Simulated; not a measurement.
How the cohesive energy of PbF4 (I4/mmm, No. 139) moves with the method

No measured value is used here.

| level (code) | value (eV/atom) | cell (Å³/atom) |
|---|---|---|
| PBE | 3.34 | 17.14 |
| PBEsol | ? | 15.54 |
| r²SCAN | 3.31 | 14.68 |

Problem. Fill in the missing entries.

Solution. 
- PBEsol, value (eV/atom): 3.59

Free atoms are spin-polarised, in the lowest state found; at levels without +SOC their spin–orbit coupling is left out.  Density-functional levels without +SOC have no spin–orbit coupling, which shifts binding energies of heavy elements. PBE: the cell is over a tenth larger than the published one: the level's own overestimate first of all, though another phase or state, or a fault of the published cell, is possible. Each level is taken at its own relaxed cell. Cutoffs differ between the levels. The program's density-functional and Hartree–Fock values are scalar-relativistic unless marked +SOC, with PAW data made under PBE.
